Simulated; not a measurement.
# Response to strain in GaP

The parent structure is GaP in the zinc blende structure (space group F-43m, No. 216; a = 5.439 Å). Axes: x, y, z lie along the cube axes.

Strains are applied to the cell and any free atomic positions relax; under biaxial strain the out-of-plane vector relaxes too.

The values are results of PBEsol (PAW, no spin-orbit coupling), not measurements.

Candidates:
(a) biaxial strain −2.00 %, plane normal [001], relaxed out of plane
(b) biaxial strain −3.00 %, plane normal [001], relaxed out of plane
(c) biaxial strain +1.50 %, plane normal [001], relaxed out of plane
(d) biaxial strain +2.50 %, plane normal [001], relaxed out of plane

Question: Order them by out-of-plane strain, highest first.

Answer: (b) biaxial strain −3.00 %, plane normal [001], relaxed out of plane (+2.64 %), (a) biaxial strain −2.00 %, plane normal [001], relaxed out of plane (+1.76 %), (c) biaxial strain +1.50 %, plane normal [001], relaxed out of plane (-1.35 %), (d) biaxial strain +2.50 %, plane normal [001], relaxed out of plane (-2.27 %)

No phonon test of stability was made.
